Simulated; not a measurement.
Step 6 of a relaxation of a melt-quenched model of amorphous Hf$_{18}$O$_{39}$B$_{2}$. It is a model cell: composition and starting density were chosen by hand, and all elements were melted together.

```
CELL_PARAMETERS angstrom
      9.00221     0.01132    -0.24413
      0.01132     9.08309    -0.14925
     -0.24413    -0.14925     9.31174
ATOMIC_POSITIONS crystal
  Hf 0.30813 0.34460 0.88503
  Hf 0.90168 0.48801 0.25159
  Hf 0.25672 0.43407 0.25646
  Hf 0.67483 0.24702 0.08619
  Hf 0.96006 0.34665 0.58262
  Hf 0.75023 0.65749 0.64688
  Hf 0.60209 0.65833 0.25763
  Hf 0.00127 0.15109 0.96095
  Hf 0.45818 0.84997 0.54842
  Hf 0.67863 0.87989 0.93124
  Hf 0.63838 0.25525 0.72591
  Hf 0.05532 0.72133 0.49824
  Hf 0.14048 0.11584 0.37906
  Hf 0.32620 0.71833 0.98923
  Hf 0.02880 0.84601 0.15626
  Hf 0.75465 0.04232 0.46232
  Hf 0.97603 0.53203 0.88543
  Hf 0.43858 0.02357 0.22337
  O  0.29926 0.55499 0.84669
  O  0.05987 0.97233 0.83336
  O  0.59633 0.04972 0.61160
  O  0.42221 0.32013 0.68128
  O  0.33772 0.01483 0.42949
  O  0.57868 0.65684 0.48484
  O  0.01728 0.58913 0.68437
  O  0.81469 0.69501 0.87100
  O  0.77012 0.44408 0.73976
  O  0.19005 0.26987 0.57090
  O  0.74862 0.25936 0.54478
  O  0.31536 0.88188 0.84473
  O  0.06787 0.08809 0.16376
  O  0.05239 0.33765 0.33827
  O  0.86585 0.95125 0.04022
  O  0.24620 0.12959 0.91432
  O  0.55402 0.04630 0.03783
  O  0.04786 0.90137 0.36685
  O  0.96536 0.12287 0.50816
  O  0.76441 0.15216 0.88211
  O  0.26080 0.76128 0.56061
  O  0.87836 0.35801 0.05673
  O  0.39180 0.58997 0.18393
  O  0.03191 0.31918 0.80041
  O  0.09442 0.68551 0.01141
  O  0.82913 0.69969 0.21082
  O  0.86943 0.52921 0.46660
  O  0.34822 0.43938 0.46058
  O  0.67327 0.44520 0.22469
  O  0.16721 0.39042 0.04758
  O  0.85187 0.82865 0.55432
  O  0.34031 0.22308 0.24211
  O  0.59091 0.80049 0.73232
  O  0.52518 0.33122 0.94452
  O  0.27344 0.88247 0.14648
  O  0.67941 0.13641 0.27725
  O  0.09878 0.61717 0.30167
  O  0.55708 0.75302 0.05152
  O  0.57396 0.88279 0.34896
  B  0.21085 0.98884 0.85712
  B  0.32320 0.34671 0.56455
```

These are PBE, scalar-relativistic without spin-orbit coupling (plane waves to 420 eV, PAW) values and carry that method's errors. Sampling: the zone centre alone; Fermi-Dirac width 0.02 eV; no spin polarisation.

### Question
Predict the force on each atom.

### Answer

| atom | Fx | Fy | Fz |
|---|---|---|---|
| Hf1 | 0.07 | -0.25 | -0.11 |
| Hf2 | -0.04 | -0.03 | 0.06 |
| Hf3 | 0.11 | -0.03 | 0.15 |
| Hf4 | -0.02 | -0.04 | 0.06 |
| Hf5 | -0.06 | -0.02 | -0.11 |
| Hf6 | -0.04 | -0.03 | 0.00 |
| Hf7 | -0.02 | 0.00 | 0.01 |
| Hf8 | 0.11 | -0.06 | 0.13 |
| Hf9 | -0.03 | 0.05 | 0.04 |
| Hf10 | 0.05 | 0.00 | 0.07 |
| Hf11 | -0.16 | 0.09 | -0.08 |
| Hf12 | 0.05 | -0.03 | 0.06 |
| Hf13 | -0.02 | 0.03 | -0.11 |
| Hf14 | 0.08 | 0.22 | 0.14 |
| Hf15 | -0.08 | 0.12 | -0.11 |
| Hf16 | 0.01 | 0.00 | -0.02 |
| Hf17 | -0.05 | 0.19 | -0.02 |
| Hf18 | 0.01 | 0.06 | -0.02 |
| O19 | -0.09 | -0.10 | -0.07 |
| O20 | -0.04 | 0.10 | 0.03 |
| O21 | 0.03 | -0.01 | -0.01 |
| O22 | 0.12 | -0.01 | 0.07 |
| O23 | 0.03 | -0.01 | 0.01 |
| O24 | 0.02 | 0.02 | -0.05 |
| O25 | -0.03 | -0.04 | 0.01 |
| O26 | 0.02 | -0.04 | 0.01 |
| O27 | 0.13 | -0.02 | 0.03 |
| O28 | 0.27 | 0.11 | 0.03 |
| O29 | 0.01 | -0.04 | -0.04 |
| O30 | 0.22 | -0.21 | -0.04 |
| O31 | -0.02 | -0.02 | 0.01 |
| O32 | -0.02 | 0.02 | -0.04 |
| O33 | -0.05 | -0.05 | 0.03 |
| O34 | -0.07 | 0.11 | -0.03 |
| O35 | 0.03 | 0.01 | -0.06 |
| O36 | 0.00 | 0.01 | 0.00 |
| O37 | -0.01 | 0.00 | 0.07 |
| O38 | 0.03 | 0.01 | 0.03 |
| O39 | -0.05 | 0.01 | -0.04 |
| O40 | 0.03 | -0.05 | -0.02 |
| O41 | 0.01 | -0.04 | 0.00 |
| O42 | 0.07 | -0.01 | 0.05 |
| O43 | 0.00 | -0.02 | 0.02 |
| O44 | -0.02 | -0.01 | 0.03 |
| O45 | -0.01 | -0.01 | -0.01 |
| O46 | -0.02 | 0.04 | -0.09 |
| O47 | 0.00 | 0.01 | 0.00 |
| O48 | -0.06 | -0.02 | -0.07 |
| O49 | 0.00 | 0.04 | -0.03 |
| O50 | -0.01 | 0.04 | 0.01 |
| O51 | 0.01 | -0.02 | -0.01 |
| O52 | 0.00 | -0.01 | 0.04 |
| O53 | -0.02 | -0.01 | 0.00 |
| O54 | -0.02 | 0.01 | 0.00 |
| O55 | 0.02 | -0.02 | -0.05 |
| O56 | 0.01 | -0.03 | 0.01 |
| O57 | 0.01 | 0.00 | 0.02 |
| B58 | -0.14 | 0.14 | -0.01 |
| B59 | -0.35 | -0.13 | 0.04 |
(forces in eV/Å)
